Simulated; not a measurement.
**How far PBE and r2SCAN part for BaP3, uniaxial strain ε_yy = +5.45 %**

Start from BaP$_{3}$ (space group C2/m, No. 12; a cell from a computed database, its experimental status unchecked).

```
BaP3
1.0
    5.87829    -3.85981     0.00000
    5.87829     3.85981     0.00000
   -1.83429     0.00000     4.42988
Ba P
2 6
Direct
  0.82645   0.82645   0.68493
  0.17355   0.17355   0.31507
  0.59226   0.59226   0.98032
  0.40774   0.40774   0.01968
  0.18280   0.64986   0.29049
  0.81720   0.35014   0.70951
  0.35014   0.81720   0.70951
  0.64986   0.18280   0.29049
```

Cartesian axes are those of the cell as printed.

(Cell as relaxed with PBE.)

Levels (PAW, earlier PAW set): PBE (420 eV, no spin-orbit coupling); r2SCAN (500 eV, no spin-orbit coupling).

Each level relaxes its own structure.

| base | PBE | r2SCAN |
|---|---|---|
| volume per atom | 25.13 Å³ | 25.04 Å³ |

Perturbation: the cell is stretched by 5.45 % along y with no lateral relaxation, atoms relaxed at fixed cell.

```json
[
 {"quantity": "energy relative to the base (free energy F)", "PBE": "+16 meV/atom", "r2SCAN": "+17 meV/atom"},
 {"quantity": "largest internal atomic displacement", "PBE": "0.072 Å", "r2SCAN": "0.071 Å"},
 {"quantity": "shortest interatomic distance", "PBE": "4.187 bohr", "r2SCAN": "4.160 bohr"},
 {"quantity": "pressure (mean of the normal stresses, compression positive)", "PBE": "-2.00 GPa", "r2SCAN": "-2.21 GPa"}
]
```

PBE's energy relative to the base lies 1.4 meV/atom below r2SCAN's; PBE's shortest interatomic distance lies 0.027 bohr above r2SCAN's (0.7 %); PBE's pressure lies 0.21 GPa above r2SCAN's. Neither level is exact; r2SCAN is the comparison here, not a measurement.

Stability against distortions was not tested.
